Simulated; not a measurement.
Data:

```xyz
2
Lattice="2.9226 0.0000 0.0000 -1.4613 2.5186 0.0000 0.0000 0.0000 2.8464" Properties=species:S:1:pos:R:3 pbc="T T T"
W      0.0000     0.0007     0.0000
C      1.4613     0.8389     1.4232
```

No spin polarisation.

The values are results of PBE, no spin-orbit coupling, earlier PAW set, not measurements. Γ-centred 23×23×20 mesh, Fermi–Dirac width 0.1 eV.

**Question.** Predict the band gap, space group and pressure.

**Answer.** 
- Band gap: zero
- Space group: Amm2 (No. 38)
- Pressure (mean of the normal stresses, compression positive): 1.8 GPa

The cells carry an imposed strain or load. Stability against distortions was not tested. All final runs are without spin polarisation. The cell was made from WC (space group P-6m2, No. 187) by this change: uniaxial strain ε_yy = −0.49 %.
